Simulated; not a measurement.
Base system: CoPt (space group P4/mmm, No. 123; a = 2.659 Å, c = 3.662 Å; ferromagnetic).

Level of theory: plane-wave PAW DFT at the PBEsol level (unnamed code 420 eV), no SOC.

For the base:

Largest site moment: 1.87 μB
Volume per atom: 12.95 Å³

Modification: the moments start antiparallel in the pattern ↑↓ in a 4-atom cell (cell doubled with q = (0, 0, 1/2) in the reciprocal basis of the base), and the cell is relaxed again.

Starting cell:

```yaml
crystal:
  lattice:
    - [-2.65950, 0.00000, 0.00000]
    - [0.00000, -2.65950, 0.00000]
    - [0.00000, 0.00000, 7.32358]
  atoms:
    - { symbol: Co, position: [0.50000, 0.50000, 0.25000] }
    - { symbol: Co, position: [0.50000, 0.50000, 0.75000] }
    - { symbol: Pt, position: [0.00000, 0.00000, 0.00000] }
    - { symbol: Pt, position: [0.00000, 0.00000, 0.50000] }
```

Signs of the starting moments, in the order of the atoms: + − 0 0.

Q: Estimate the effect on the largest site moment.

A: The largest site moment hardly moves (1.87 μB against 1.83 μB).

Q: How does this affect the energy relative to the base?

A: The energy grows by 0.01 eV/atom (to 0.01 eV only: unlike meshes or grids).

Q: What does the calculation give for the volume per atom after the change?

A: The volume per atom decreases by 0.06 Å³ to 12.89 Å³.

Other magnetic orders, which the real material may have, were not ruled out. No phonon test of stability was made.
